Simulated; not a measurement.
**By hand: formation energy of the neutral O_N in AlN (wurtzite, P6₃mc)**

This concerns the formation energy of the neutral O_N in AlN (wurtzite, P6₃mc). Reaction: 64 AlN (wurtzite) + 1/2 O2 (gas) → cell A + 1/2 N2 (gas).

A: a supercell of 128 sites of AlN (wurtzite, P6₃mc) with O on a N site (4 Al at 1.97 Å); partly filled levels (oxygen brings one electron more than nitrogen) with PBE; an odd number of electrons; spin state with PBE: no moments.

The program with PAW potentials; structures come from PBE relaxations, nuclei static, no net charge. The program runs with its default PAW set. Other levels take these structures. The lattices are those relaxed with PBE, so at other levels the solids can be strained, which adds to the spread. Larger cells are relaxed from a start prepared with the learned potential CHGNet till forces fall under 0.03 eV/Å, which some starts already meet. A dispersion term (D3(BJ), or D4 for r2SCAN) was computed beside these levels and is taken off wherever the name lacks it. Mesh and cell size may move defect energies by 0.1 eV or more. The value holds for the reservoirs listed; other chemical potentials shift it.

Total energies of the cells in eV, at zero smearing width. They compare only within one column; the weights balance every element.

```
cell            atoms  weight        r2SCAN          RPBE
--------------  -----  ------  ------------  ------------
A: AlN:O_N        128      +1  -59603.25115  -59612.96792
AlN (wurtzite)    128      −1  -59422.59797  -59431.95880
N2 (gas)            2    +1/2    -769.61785    -771.50821
O2 (gas)            2    −1/2   -1131.96020   -1133.88935
```

r2SCAN: (-59603.25115) − (-59422.59797) + 1/2 × (-769.61785) − 1/2 × (-1131.96020) = 0.518 eV.

RPBE: (-59612.96792) − (-59431.95880) + 1/2 × (-771.50821) − 1/2 × (-1133.88935) = 0.181 eV.

What follows from the r2SCAN value: The value above is the N-rich limit, with N2 (gas) as reservoir. The host forms with -1.63 eV/atom at this level, so before it gives way to its other element Δμ(N) can go down to -1.63 × 2 = -3.26 eV (counting only AlN, Al and N2). The defect releases 1 N, so the N-poor limit is 0.52 + 1 × (-3.26) = -2.74 eV. Both limits keep oxygen at O2 (gas), where AlN would oxidise to Al2O3. They are thus formal values: in equilibrium Al2O3 caps the oxygen potential well below O2, which raises the formation energy, so the negative value doesn't mean that the defect forms spontaneously.
